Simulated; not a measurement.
Start from AlN in the wurtzite structure (space group P6_3mc, No. 186).

```
AlN
1.0
    3.12980     0.00000     0.00000
   -1.56490     2.71049     0.00000
    0.00000     0.00000     5.01733
Al N
2 2
Direct
  0.66667   0.33333   0.00337
  0.33333   0.66667   0.50337
  0.66667   0.33333   0.62183
  0.33333   0.66667   0.12183
```

Cartesian axes are those of the cell as printed.

Calculations: PBE (PAW; 420 eV plane waves; scalar-relativistic without spin-orbit coupling), earlier PAW set.

Strains are applied to the cell and any free atomic positions relax; under stress the whole cell relaxes.

One change was made to it. Results:

The valence-band top at Γ (three highest levels, from the VBM) becomes 0.00, -0.05, -0.05 eV (base: 0.00, -0.20, -0.20 eV); the energy goes up by 2.5 meV/atom.

Name the change that was made.
A. strain tensor (xx, yy, zz, yz, xz, xy) = (−0.13, −1.53, +0.93, −0.17, +0.49, +1.88) %
B. uniaxial stress, 1 GPa tension along z
C. uniaxial stress, 5 GPa tension along z

C, uniaxial stress, 5 GPa tension along z. For comparison, the valence-band top at Γ in the other runs: strain tensor (xx, yy, zz, yz, xz, xy) = (−0.13, −1.53, +0.93, −0.17, +0.49, +1.88) % gives 0.00, -0.10, -0.29 eV; uniaxial stress, 1 GPa tension along z gives 0.00, -0.17, -0.17 eV.

The levels and masses belong to the bands next to the band gap. Beyond what the load breaks, stability against distortions was not tested.
